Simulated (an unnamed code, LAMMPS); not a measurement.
Ge well of 16 atomic layers along [001] in random Si0.3Ge0.7, interfaces sharp

Cell 17.02 × 17.02 × 57.46 Å, Si113Ge607, 720 atoms. Prepared with Tersoff's 1989 multicomponent potential (SiCGe.tersoff) run with LAMMPS: minimisation of the atomic positions. The cell was held fixed there and under DFT; it isn't the classical potential's own equilibrium cell (pressure -3.0 GPa after the minimisation).

That structure was relaxed on with the unnamed code with PBE, support functions at accuracy medium on the grid of 370 eV. Basis: localised support functions (accuracy medium) on a full density matrix. k-points: zone centre alone; occupations: Fermi-Dirac, 0.010 eV; spin polarisation not allowed. Spin-orbit coupling is left out.

What does DFT change in the classical structure?

The energy falls by 0.4 meV an atom over 3 steps; atoms move by 0.027 Å root mean square, 0.06 Å at most.
```
quantity                   classical minimum  after DFT steps
-------------------------  -----------------  ---------------
4-fold atoms (%)                       100.0            100.0
spread of bond angles (°)                0.9              1.1
```
